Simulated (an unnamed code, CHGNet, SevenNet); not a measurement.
How the c axis length of YNi2P2 (I4/mmm, No. 139; start COD 1538586) moves with the method

No measured value is used here.

| level (code) | value (Å) |
|---|---|
| CHGNet 0.3.0 (CHGNet) | 9.456 |
| SevenNet-0 (SevenNet) | 9.402 |
| SevenNet-l3i5 (SevenNet) | 9.428 |
| LDA (unnamed code) | 9.222 |
| PBE (unnamed code) | 9.407 |
| PBE-D3(BJ) (unnamed code) | 9.303 |

Spin-polarised runs: LDA (parallel moments), PBE (parallel moments), PBE-D3(BJ) (parallel moments). CHGNet 0.3.0, SevenNet-0, SevenNet-l3i5, LDA, PBE, PBE-D3(BJ): the relaxation could not lower the start's symmetry, so the cell can be a saddle point above a distorted one. LDA, PBE, PBE-D3(BJ): the starting moments vanished in the run, and other orders were not tried. The unnamed code's density-functional and Hartree–Fock values are scalar-relativistic unless marked +SOC, with PAW data made under PBE.

Machine-learned potentials (CHGNet 0.3.0, SevenNet-0, SevenNet-l3i5) are trained on DFT data, which may include these solids.

The unnamed code is a program for electronic structure.
